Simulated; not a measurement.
AlB2-type AlB₂

These are LDA (PAW) values and carry that method's errors.

Numerical settings: plane-wave cutoff 520 eV, 18×18×12 k mesh (along the axes of the cell as run), Fermi–Dirac smearing 0.1 eV, perturbation theory, force constants from a 6×6×4 q mesh, scalar-relativistic PAW data made under PBE.

Cell: relaxed at this level.

```json
{
  "zero_point_energy": "0.095 eV/atom"
}
```
